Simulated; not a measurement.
We look at the formation energy of SiC (Pnma) from the elements. Reaction: C (graphite) + Si (diamond) → SiC (Pnma). The sign is products less reactants. The value is per atom of the solid.

SiC (Pnma), 8 atoms in the cell; this is a structure built by hand that this text hasn't matched to a measured one, k-point mesh 12×10×4 on the run's own vectors.
```xyz
8
Lattice="0.0000 3.1247 0.0000 0.0000 0.0000 5.2003 5.7549 0.0000 0.0000" Properties=species:S:1:pos:R:3 pbc="T T T"
Si     0.9206     0.7812     2.0972
Si     1.9568     2.3435     4.6973
Si     4.8343     2.3435     3.1031
Si     3.7980     0.7812     0.5030
C      4.7290     0.7812     2.0729
C      3.9033     2.3435    -0.5272
C      1.0259     2.3435     3.1274
C      1.8516     0.7812     5.7276
```

C (graphite, P6₃/mmc), 4 atoms in the cell, k-point mesh 18×18×6 on the run's own vectors. Conventional cell: a = 2.465 Å, b = 2.465 Å, c = 6.742 Å, α = 90.00°, β = 90.00°, γ = 120.00°.

Si (diamond, Fd-3m), 2 atoms in the cell, k-point mesh 10×10×10 on the run's own vectors. Conventional cell: a = 5.421 Å, b = 5.421 Å, c = 5.421 Å, α = 90.00°, β = 90.00°, γ = 90.00°.

All numbers come from an electronic-structure code, plane waves with PAW, the program's default PAW set, cutoff 420 eV, 500 eV for r2SCAN. The structures are at rest with PBE+D3(BJ); other levels are single points on them. HSE06 runs on coarser k-point meshes, mended by the PBE difference between the two meshes. Some cells are metallic or hold partly filled levels, where a hybrid on a coarse mesh is less sure. Neutral cells; Fermi-Dirac smearing of at most 0.05 eV in the solids, energies taken to zero width. The lattices are those relaxed with PBE+D3(BJ), so at other levels the solids can be strained, which adds to the spread. A dispersion term (D3(BJ), or D4 for r2SCAN) was computed beside these levels and is taken off wherever the name lacks it. No zero-point or thermal terms. The structures are the rest points that the relaxations reached, not proven lowest.

Task: Estimate the value that r2SCAN returns for this input.

Result: -0.10 eV/atom, for C (graphite) + Si (diamond) → SiC (Pnma).

Task: How does the value move with the functional?

Result: 
```
Method      value (eV/atom)  less r2SCAN
----------  ---------------  -----------
PBE+D3(BJ)            -0.05         0.05
r2SCAN+D4             -0.11        -0.01
HSE06                 -0.08         0.02
```

The levels shown span 0.06 eV/atom, from r2SCAN+D4 (-0.11) to PBE+D3(BJ) (-0.05).
